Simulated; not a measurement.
LaScO3 (0 1 0) on diamond (0 0 1) (film strained to the substrate, started from cuts of the bulks and a machine-learned relaxation; metallic at this level, with no gap by band count; slabs C80 and La6Sc8O18, which can lie off the formulas)

A periodic stack without vacuum, LaScO3 (0 1 0) on diamond (0 0 1) (film strained to the substrate, started from cuts of the bulks and a machine-learned relaxation; metallic at this level, with no gap by band count; slabs C80 and La6Sc8O18, which can lie off the formulas): substrate slab C80, film La6Sc8O18, surface cells [[-3, -1], [-1, -2]] and [[0, -1], [1, 0]], film strained by -3.2 and -0.9 %, outermost planes C/C and Sc/Sc as cut, which need not be the usual terminations and here leave the film with two Sc atoms more than LaScO3 would have.

The start was prepared with a machine-learned potential, and the result is one local minimum, with the in-plane cell held and forces under 0.04 eV/Å; the film can end far from its bulk form.

The geometry and all values come from PBE (plane waves to 420 eV, PAW). Scalar-relativistic, without spin–orbit coupling; PBE gaps are too small against experiment. Its k-point mesh 4×4×1, Fermi–Dirac width 0.05 eV.

The interface area is 31.9 Å² and the period is 30.40 Å. The heights between the nearest atoms of the two slabs at the two interfaces is 2.01 and 1.37 Å and the C–Sc contacts across the interfaces within 1.22 times the sum of covalent radii is 17, mean 2.53 Å. The PBE gap of the stack on the mesh, by band count is none or nearly none, so that the stack is metallic at this level and the Fermi level over the substrate's valence edge (PBE) is +0.44 eV. The spin-polarised check at this geometry is keeps a moment, energy -0.01 eV. The slope of the mean potential energy in the substrate is -4.3 MV/cm × e, the band offsets is not given, since the film is too thin to average or its bulk reference is missing.

```xyz
112
Lattice="5.6444 -0.0018 0.1767 -0.0018 5.6459 0.1153 -0.3853 -0.1445 30.4021" Properties=species:S:1:pos:R:3 pbc="T T T"
C      5.3273     3.9284     2.3078
C      3.0197     4.9967     2.3342
C      4.0953     1.5632     2.1395
C      1.9470     2.7904     2.1858
C      0.7130     0.3839     2.1280
C      4.3591     4.8317     1.5751
C      1.7573     5.2366     1.4841
C      3.0285     2.2057     1.3081
C      0.9998     3.6882     1.3482
C      5.0578     0.5950     1.3885
C      5.7844     2.1338     4.0567
C      3.5632     3.2504     4.0533
C      4.6385     5.5288     4.1654
C      2.3752     1.0183     3.9739
C      1.2882     4.3870     4.0447
C      4.7132     2.7195     3.0993
C      2.4933     3.8380     3.1914
C      3.4965     0.4818     3.1353
C      1.2745     1.5812     3.0073
C      5.8073     4.9604     3.3621
C      5.1721     3.7891     5.9111
C      2.9103     4.9205     5.8683
C      4.0386     1.5352     5.8261
C      1.7832     2.6614     5.7786
C      0.6504     0.4109     5.7007
C      4.0709     4.3691     5.0039
C      1.8048     5.5086     4.9599
C      2.9404     2.1171     4.9076
C      0.6849     3.2370     4.8594
C      5.1898     0.9957     4.9528
C      5.6786     2.0624     7.6785
C      3.4180     3.1925     7.6310
C      4.5496     5.4493     7.7130
C      2.2942     0.9329     7.5496
C      1.1608     4.3229     7.5840
C      4.5751     2.6452     6.7621
C      2.3144     3.7749     6.7157
C      3.4528     0.3856     6.6819
C      1.1922     1.5167     6.6336
C      5.7051     4.9032     6.8440
C      5.0543     3.7211     9.4792
C      2.7992     4.8496     9.4335
C      3.9323     1.4612     9.3990
C      1.6706     2.5925     9.3529
C      0.5485     0.3341     9.2696
C      3.9553     4.3036     8.5640
C      1.7000     5.4322     8.5166
C      2.8288     2.0445     8.4837
C      0.5687     3.1759     8.4358
C      5.0890     0.9142     8.5306
C      5.5651     1.9940    11.2554
C      3.3188     3.1084    11.2088
C      4.4365     5.3809    11.2668
C      2.1755     0.8720    11.1261
C      1.0549     4.2448    11.1458
C      4.4681     2.5712    10.3345
C      2.2128     3.6978    10.2873
C      3.3344     0.3179    10.2494
C      1.0781     1.4487    10.2077
C      5.5965     4.8317    10.4078
C      5.0103     3.6307    13.0463
C      2.7195     4.7715    12.9023
C      3.7881     1.3825    13.0469
C      1.5820     2.5273    12.9983
C      0.3510     0.2811    12.7873
C      3.8776     4.2205    12.1069
C      1.5750     5.3681    12.0555
C      2.7156     1.9721    12.1064
C      0.4861     3.0923    12.0238
C      4.9365     0.8593    12.0985
C     -0.2067     1.8935    14.6537
C      3.4045     3.4210    14.7679
C      4.1722     4.9677    14.7886
C      1.8064     0.2839    14.4720
C      1.1824     4.6692    14.4921
C      4.3912     2.5367    13.9985
C      2.1695     3.6974    13.8740
C      3.2028     0.1630    13.8437
C      0.8997     1.3444    13.8200
C     -0.1777     4.7716    13.8107
La     0.4291     4.3141    18.9873
La     3.0878     1.4882    19.0044
Sc     0.2990     1.2049    20.9900
Sc     3.0869     4.0249    21.1486
Sc     3.0542     4.1898    16.8115
Sc     0.6197     1.3617    16.6932
O     -0.3093     1.0389    18.4984
O      3.8708     3.8282    18.6548
O      1.9272     0.0088    20.4603
O      1.5099     2.8301    20.4916
O      1.6113     2.8811    17.4112
O      1.9680     0.0572    17.4094
La     0.1870     4.1831    27.3302
La     0.1500     3.8001    23.1187
La     3.1007     0.9787    23.1518
La     2.7989     1.3483    27.3498
Sc     0.8542     1.2124    30.2656
Sc     2.1543     3.9625    30.1619
Sc     3.0095     3.9900    25.3194
Sc     0.1104     1.1663    25.1605
O     -0.5911     0.8439    27.0147
O      0.7612     1.3373    22.9576
O      2.5021     4.1549    23.0758
O      3.5836     3.6932    27.2516
O      4.2368     2.3229    21.3892
O      1.5788    -0.1310    28.8692
O      1.3274     2.6449    28.8453
O     -0.8565    -0.5031    21.1576
O     -1.0322    -0.4431    24.4164
O      1.2703     2.8651    25.5681
O      1.8322     0.0384    25.5230
O      4.1916     2.3811    24.6512
```
